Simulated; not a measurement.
Take TiSi₂ (space group Cmcm, No. 63; a = 3.546 Å, b = 13.563 Å, c = 3.580 Å) as the base.

(Cell as relaxed with PBE.)

Levels (PAW): PBE (420 eV, without spin-orbit coupling); r2SCAN (500 eV, without spin-orbit coupling).

Each level relaxes its own structure.

| quantity | PBE | r2SCAN |
|---|---|---|
| volume per atom | 14.35 Å³ | 14.16 Å³ |
| space group | Cmcm (No. 63) | Cmcm (No. 63) |
| band gap | zero | zero |

PBE's volume per atom lies 0.19 Å³ above r2SCAN's (1.3 %); the two agree on the space group and band gap. Neither level is exact; r2SCAN is the comparison here, not a measurement.

No phonon test of stability was made. All final runs are without spin polarisation.
